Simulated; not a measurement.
Step 14 of a relaxation of a melt-quenched model of amorphous Si26O36C8. It is a model cell: composition and starting density were chosen by hand, and all elements were melted together.

```
CELL_PARAMETERS angstrom
     10.78652    -0.27271    -0.40783
     -0.27271    10.14959    -0.06712
     -0.40783    -0.06712     9.61828
ATOMIC_POSITIONS crystal
  Si 0.67724 0.23635 0.33010
  Si 0.28825 0.38357 0.23056
  Si 0.86848 0.17584 0.57258
  Si 0.89592 0.67579 0.58492
  Si 0.66911 0.44830 0.94043
  Si 0.69214 0.59939 0.62079
  Si 0.70700 0.75656 0.23812
  Si 0.91443 0.26468 0.17147
  Si 0.58593 0.78976 0.50353
  Si 0.22016 0.04042 0.52983
  Si 0.41900 0.09431 0.21412
  Si 0.55099 0.48138 0.20576
  Si 0.90519 0.70494 0.33131
  Si 0.19740 0.96403 0.21032
  Si 0.68451 0.79630 0.74876
  Si 0.28249 0.01808 0.83587
  Si 0.33603 0.73012 0.89327
  Si 0.12853 0.32767 0.52258
  Si 0.91288 0.54479 0.15100
  Si 0.15554 0.54383 0.99181
  Si 0.07168 0.97918 0.01459
  Si 0.93694 0.96065 0.53417
  Si 0.36241 0.31839 0.89662
  Si 0.78546 0.90210 0.95360
  Si 0.14471 0.55593 0.74458
  Si 0.79489 0.19923 0.88879
  O  0.26362 0.66785 0.74825
  O  0.79102 0.50480 0.04085
  O  0.74031 0.22168 0.48815
  O  0.85515 0.18982 0.73999
  O  0.08582 0.98175 0.57036
  O  0.60916 0.63032 0.20438
  O  0.21215 0.20068 0.51249
  O  0.89490 0.98097 0.25609
  O  0.93792 0.41234 0.24157
  O  0.17732 0.55819 0.38016
  O  0.21263 0.41212 0.07369
  O  0.68285 0.29940 0.87672
  O  0.64978 0.84386 0.36058
  O  0.13661 0.01425 0.86612
  O  0.98135 0.28171 0.53013
  O  0.02151 0.61823 0.66765
  O  0.74271 0.05651 0.94273
  O  0.26146 0.66666 0.02038
  O  0.04445 0.19959 0.22415
  O  0.89415 0.83803 0.63268
  O  0.72428 0.83061 0.08794
  O  0.55756 0.13416 0.29977
  O  0.55186 0.41935 0.04394
  O  0.31063 0.02198 0.67348
  O  0.34562 0.89025 0.90467
  O  0.78067 0.20874 0.21900
  O  0.93787 0.89778 0.96179
  O  0.47845 0.68249 0.92067
  O  0.17289 0.41830 0.66425
  O  0.02736 0.58232 0.05559
  O  0.63430 0.38775 0.30738
  O  0.40917 0.48888 0.24762
  O  0.62923 0.90356 0.62875
  O  0.34804 0.24125 0.21654
  O  0.90359 0.25931 0.00154
  O  0.35093 0.16265 0.89630
  C  0.35203 0.85455 0.42287
  C  0.63274 0.57032 0.80570
  C  0.09174 0.08724 0.16528
  C  0.18574 0.43771 0.37661
  C  0.56707 0.68043 0.82973
  C  0.27711 0.95523 0.38384
  C  0.42342 0.76766 0.46561
  C  0.91352 0.89753 0.34473
```

These are PBE, scalar-relativistic without spin-orbit coupling (plane waves to 420 eV, PAW) values and carry that method's errors. Sampling: the zone centre alone; Fermi-Dirac width 0.02 eV; no spin polarisation.

List the forces that the calculation returns.


```
atom     Fx     Fy     Fz
----  -----  -----  -----
Si1   -0.03   0.04  -0.26
Si2    0.09   0.00  -0.25
Si3    0.00   0.06  -0.05
Si4   -0.06   0.09  -0.06
Si5   -0.43  -0.05   0.04
Si6    0.23  -0.09  -0.07
Si7    0.02   0.01  -0.01
Si8   -0.28  -0.30   0.26
Si9   -0.03   0.02  -0.30
Si10   0.38   0.12   0.28
Si11  -0.03   0.15  -0.14
Si12  -0.04   0.09   0.02
Si13  -0.08  -0.12   0.14
Si14  -0.11   0.41  -0.16
Si15  -0.65   0.54   0.77
Si16  -0.01  -0.26  -0.25
Si17  -0.04   0.20   0.22
Si18  -0.27  -0.04  -0.02
Si19   0.03   0.48   0.21
Si20   0.09  -0.13   0.11
Si21  -0.13  -0.11   0.27
Si22  -0.20   0.18  -0.10
Si23   0.10   0.69  -0.04
Si24  -0.14  -0.14   0.18
Si25  -0.03   0.09   0.04
Si26   0.02  -0.67  -0.37
O27    0.07   0.02  -0.11
O28   -0.14   0.18  -0.12
O29    0.02  -0.05   0.13
O30   -0.01   0.00   0.04
O31   -0.13  -0.04  -0.14
O32   -0.02  -0.07   0.03
O33    0.22   0.10   0.02
O34    0.01  -0.28   0.08
O35    0.08   0.00  -0.31
O36   -0.11  -0.34   0.00
O37    0.01   0.05  -0.13
O38   -0.13   0.48  -0.08
O39   -0.09  -0.06   0.14
O40   -0.07   0.04  -0.13
O41    0.04   0.00   0.05
O42   -0.13  -0.17   0.03
O43    0.12  -0.20  -0.19
O44   -0.03   0.13   0.04
O45    0.64  -0.60   0.00
O46    0.16  -0.34  -0.10
O47   -0.06   0.04   0.09
O48   -0.12  -0.03   0.18
O49    0.05   0.09  -0.07
O50   -0.14   0.01  -0.02
O51    0.15  -0.01  -0.17
O52   -0.04  -0.03   0.11
O53   -0.03   0.16  -0.08
O54   -0.15  -0.22   0.09
O55    0.11  -0.11   0.06
O56    0.06  -0.02  -0.12
O57    0.01   0.10   0.26
O58    0.02   0.04  -0.01
O59    0.07  -0.07   0.08
O60   -0.02  -0.18   0.15
O61    0.53   0.10   0.06
O62   -0.01  -0.53   0.28
C63    0.58  -0.49   0.28
C64    0.03  -0.17  -0.04
C65   -0.16   0.29   0.06
C66    0.01   0.30  -0.10
C67    0.57   0.08  -0.50
C68    0.07  -0.05  -0.07
C69   -0.46   0.32  -0.10
C70    0.00   0.30  -0.10
```
(forces in eV/Å)
